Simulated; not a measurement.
**A computed series for HgF2: response to strain**

The parent structure is HgF$_{2}$ in the fluorite structure (space group Fm-3m, No. 225; a = 5.539 Å). Axes: x, y, z lie along the cube axes.

Strains are applied to the cell and any free atomic positions relax; under biaxial strain the out-of-plane vector relaxes too.

The values are results of an electronic-structure code, PBEsol, PAW, cutoff 420 eV, no spin-orbit coupling, not measurements.

```tsv
biaxial strain, plane normal [001], relaxed out of plane (%)	out-of-plane strain (%)
-3	3.18
-2.5	2.63
-2	2.08
-1.5	1.54
-1	?
-0.5	0.51
0	0.00
```

**Question.** Fit ε⊥ = −νε + γε² (strains in %) to the rows shown and predict the withheld row.

**Answer.** Least squares on the printed values gives ν = 1.00 (the biaxial Poisson response) and γ = 0.020 (largest residual 0.01 %); this predicts 1.02 %, and the run gives 1.02 %, in agreement.

Stability against distortions was not tested.
